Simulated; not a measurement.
Start of a relaxation of (Al,In)As alloy cell AlInAs2 (zinc blende start), prepared with a machine-learned potential:

```yaml
crystal:
  lattice:
    - [11.92226, 0.00006, 0.00026]
    - [0.00006, 11.92175, 0.00026]
    - [0.00026, 0.00026, 11.92204]
  atoms:
    - { symbol: In, position: [0.49509, 0.99649, 0.99150] }
    - { symbol: In, position: [0.75678, 0.24785, 0.99357] }
    - { symbol: In, position: [0.75970, 0.00125, 0.24914] }
    - { symbol: Al, position: [0.00648, 0.00196, 0.99660] }
    - { symbol: Al, position: [0.24710, 0.24408, 0.99982] }
    - { symbol: In, position: [0.49462, 0.49998, 0.99866] }
    - { symbol: Al, position: [0.75137, 0.75480, 0.99417] }
    - { symbol: Al, position: [0.24718, 0.00606, 0.24386] }
    - { symbol: In, position: [0.49262, 0.25209, 0.25230] }
    - { symbol: In, position: [0.75084, 0.49911, 0.25025] }
    - { symbol: In, position: [0.49639, 0.00646, 0.50754] }
    - { symbol: Al, position: [0.75383, 0.24741, 0.50692] }
    - { symbol: Al, position: [0.74992, 0.00159, 0.75187] }
    - { symbol: In, position: [0.00354, 0.50168, 0.99804] }
    - { symbol: Al, position: [0.24556, 0.75419, 0.99613] }
    - { symbol: Al, position: [0.01032, 0.24750, 0.25243] }
    - { symbol: Al, position: [0.24309, 0.49400, 0.25061] }
    - { symbol: In, position: [0.49412, 0.75008, 0.24517] }
    - { symbol: In, position: [0.00111, 0.00479, 0.50462] }
    - { symbol: Al, position: [0.24366, 0.25115, 0.49958] }
    - { symbol: In, position: [0.49773, 0.49709, 0.50271] }
    - { symbol: In, position: [0.75489, 0.74978, 0.50589] }
    - { symbol: Al, position: [0.24517, 0.00178, 0.75363] }
    - { symbol: Al, position: [0.49676, 0.24398, 0.74842] }
    - { symbol: In, position: [0.75640, 0.49847, 0.74825] }
    - { symbol: In, position: [0.00180, 0.75045, 0.24501] }
    - { symbol: Al, position: [0.00503, 0.49140, 0.50116] }
    - { symbol: In, position: [0.24859, 0.75066, 0.50497] }
    - { symbol: Al, position: [0.00033, 0.24707, 0.74823] }
    - { symbol: In, position: [0.24868, 0.49869, 0.75022] }
    - { symbol: Al, position: [0.49937, 0.75412, 0.75424] }
    - { symbol: Al, position: [0.00382, 0.75433, 0.75412] }
    - { symbol: As, position: [0.62266, 0.12443, 0.12274] }
    - { symbol: As, position: [0.88657, 0.36584, 0.13222] }
    - { symbol: As, position: [0.87861, 0.14127, 0.37678] }
    - { symbol: As, position: [0.12201, 0.12499, 0.12229] }
    - { symbol: As, position: [0.35639, 0.37335, 0.12243] }
    - { symbol: As, position: [0.63317, 0.63267, 0.11513] }
    - { symbol: As, position: [0.87908, 0.87689, 0.10621] }
    - { symbol: As, position: [0.35705, 0.12438, 0.37676] }
    - { symbol: As, position: [0.63269, 0.36490, 0.38457] }
    - { symbol: As, position: [0.88652, 0.61698, 0.38345] }
    - { symbol: As, position: [0.63356, 0.13150, 0.63479] }
    - { symbol: As, position: [0.88538, 0.36610, 0.62032] }
    - { symbol: As, position: [0.88561, 0.11585, 0.86611] }
    - { symbol: As, position: [0.14145, 0.62491, 0.12332] }
    - { symbol: As, position: [0.35773, 0.87792, 0.12212] }
    - { symbol: As, position: [0.12547, 0.37307, 0.37604] }
    - { symbol: As, position: [0.36471, 0.61577, 0.36844] }
    - { symbol: As, position: [0.62393, 0.87687, 0.37649] }
    - { symbol: As, position: [0.13316, 0.13230, 0.63324] }
    - { symbol: As, position: [0.37155, 0.35848, 0.62524] }
    - { symbol: As, position: [0.61641, 0.63136, 0.63507] }
    - { symbol: As, position: [0.87746, 0.87833, 0.64184] }
    - { symbol: As, position: [0.36531, 0.13139, 0.86777] }
    - { symbol: As, position: [0.61748, 0.36763, 0.86566] }
    - { symbol: As, position: [0.87719, 0.63874, 0.87414] }
    - { symbol: As, position: [0.13204, 0.88472, 0.36845] }
    - { symbol: As, position: [0.10898, 0.62392, 0.62662] }
    - { symbol: As, position: [0.37243, 0.87766, 0.64268] }
    - { symbol: As, position: [0.12438, 0.35892, 0.87435] }
    - { symbol: As, position: [0.37152, 0.63990, 0.87408] }
    - { symbol: As, position: [0.63232, 0.87126, 0.86600] }
    - { symbol: As, position: [0.12527, 0.87738, 0.87503] }
```

Level of theory: PBE (plane waves to 420 eV, PAW). Scalar-relativistic, without spin–orbit coupling. Its k-point mesh 2×2×2 shifted by 0.5, 0.5, 0.5, Fermi–Dirac width 0.01 eV.

Held fixed: nothing of the cell; free forces relaxed under 0.03 eV/Å.

Problem. What does it relax into, and how much energy is released?

Solution. The energy falls by 0.179 eV, and the end has space group P1.

```yaml
crystal:
  lattice:
    - [11.90003, -0.00152, 0.00349]
    - [-0.00152, 11.89699, -0.00077]
    - [0.00349, -0.00077, 11.89468]
  atoms:
    - { symbol: In, position: [0.49556, 0.99821, 0.99358] }
    - { symbol: In, position: [0.75460, 0.24584, 0.99481] }
    - { symbol: In, position: [0.75477, 0.00214, 0.24785] }
    - { symbol: Al, position: [0.00396, 0.99993, 0.99541] }
    - { symbol: Al, position: [0.24512, 0.24587, 0.99956] }
    - { symbol: In, position: [0.49555, 0.50244, 0.99765] }
    - { symbol: Al, position: [0.75293, 0.75433, 0.99321] }
    - { symbol: Al, position: [0.24461, 0.00444, 0.24586] }
    - { symbol: In, position: [0.49259, 0.25031, 0.25287] }
    - { symbol: In, position: [0.75438, 0.49821, 0.25187] }
    - { symbol: In, position: [0.49815, 0.00429, 0.50636] }
    - { symbol: Al, position: [0.75530, 0.24967, 0.50496] }
    - { symbol: Al, position: [0.75311, 0.00039, 0.75192] }
    - { symbol: In, position: [0.00438, 0.50025, 0.99936] }
    - { symbol: Al, position: [0.24775, 0.75502, 0.99766] }
    - { symbol: Al, position: [0.00589, 0.25001, 0.25216] }
    - { symbol: Al, position: [0.24598, 0.49531, 0.24940] }
    - { symbol: In, position: [0.49569, 0.75004, 0.24486] }
    - { symbol: In, position: [0.00212, 0.00605, 0.50421] }
    - { symbol: Al, position: [0.24596, 0.24914, 0.50035] }
    - { symbol: In, position: [0.49741, 0.49560, 0.50238] }
    - { symbol: In, position: [0.75200, 0.74988, 0.50683] }
    - { symbol: Al, position: [0.24851, 0.00239, 0.75445] }
    - { symbol: Al, position: [0.49805, 0.24539, 0.74810] }
    - { symbol: In, position: [0.75186, 0.49961, 0.74791] }
    - { symbol: In, position: [0.00403, 0.74984, 0.24527] }
    - { symbol: Al, position: [0.00262, 0.49420, 0.50124] }
    - { symbol: In, position: [0.24756, 0.74965, 0.50242] }
    - { symbol: Al, position: [0.00301, 0.24539, 0.74794] }
    - { symbol: In, position: [0.24777, 0.49786, 0.75021] }
    - { symbol: Al, position: [0.49872, 0.75559, 0.75459] }
    - { symbol: Al, position: [0.00037, 0.75400, 0.75408] }
    - { symbol: As, position: [0.62117, 0.12508, 0.12315] }
    - { symbol: As, position: [0.88453, 0.36701, 0.12977] }
    - { symbol: As, position: [0.87750, 0.13839, 0.37578] }
    - { symbol: As, position: [0.12190, 0.12440, 0.12338] }
    - { symbol: As, position: [0.35927, 0.37402, 0.12246] }
    - { symbol: As, position: [0.63502, 0.63128, 0.11629] }
    - { symbol: As, position: [0.87775, 0.87639, 0.10933] }
    - { symbol: As, position: [0.35809, 0.12305, 0.37662] }
    - { symbol: As, position: [0.63193, 0.36661, 0.38346] }
    - { symbol: As, position: [0.88495, 0.61966, 0.38361] }
    - { symbol: As, position: [0.63484, 0.13075, 0.63360] }
    - { symbol: As, position: [0.88478, 0.36750, 0.62148] }
    - { symbol: As, position: [0.88512, 0.11700, 0.86652] }
    - { symbol: As, position: [0.14104, 0.62443, 0.12245] }
    - { symbol: As, position: [0.35920, 0.87877, 0.12326] }
    - { symbol: As, position: [0.12615, 0.37431, 0.37647] }
    - { symbol: As, position: [0.36746, 0.61521, 0.36853] }
    - { symbol: As, position: [0.62465, 0.87573, 0.37584] }
    - { symbol: As, position: [0.13389, 0.13048, 0.63251] }
    - { symbol: As, position: [0.37301, 0.35951, 0.62470] }
    - { symbol: As, position: [0.61346, 0.63141, 0.63329] }
    - { symbol: As, position: [0.87787, 0.87787, 0.63825] }
    - { symbol: As, position: [0.36744, 0.13164, 0.86935] }
    - { symbol: As, position: [0.61728, 0.36781, 0.86780] }
    - { symbol: As, position: [0.87738, 0.63562, 0.87499] }
    - { symbol: As, position: [0.12956, 0.88424, 0.36934] }
    - { symbol: As, position: [0.10935, 0.62438, 0.62723] }
    - { symbol: As, position: [0.37264, 0.87691, 0.64061] }
    - { symbol: As, position: [0.12303, 0.36026, 0.87455] }
    - { symbol: As, position: [0.37170, 0.64044, 0.87389] }
    - { symbol: As, position: [0.63171, 0.87205, 0.86774] }
    - { symbol: As, position: [0.12604, 0.87653, 0.87442] }
```
